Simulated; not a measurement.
The reference is MgB₂ (space group P6/mmm, No. 191; a = 3.0753 Å, c = 3.5248 Å; relaxed with 0.1 eV smearing). Axes: x lies along a and z along c of the hexagonal cell.

Level of theory: PBE, PAW, cutoff 420 eV, scalar-relativistic without spin-orbit coupling.

Base values:

Pressure: 0.0 GPa
Shortest interatomic distance: 177.6 pm

The change: uniaxial strain ε_xx = +2.00 %, all other strain components held at zero, atoms relaxed at fixed cell.

Question: What does the calculation give for the energy relative to the base, pressure and shortest interatomic distance after the change?

Answer: The energy grows by 5.0 meV/atom; the pressure (mean of the normal stresses, compression positive) goes from zero to -3.3 GPa; the shortest interatomic distance increases by 0.59 pm, from 177.6 pm to 178.1 pm.

Whether these cells are dynamically stable was not tested. All final runs are without spin polarisation.
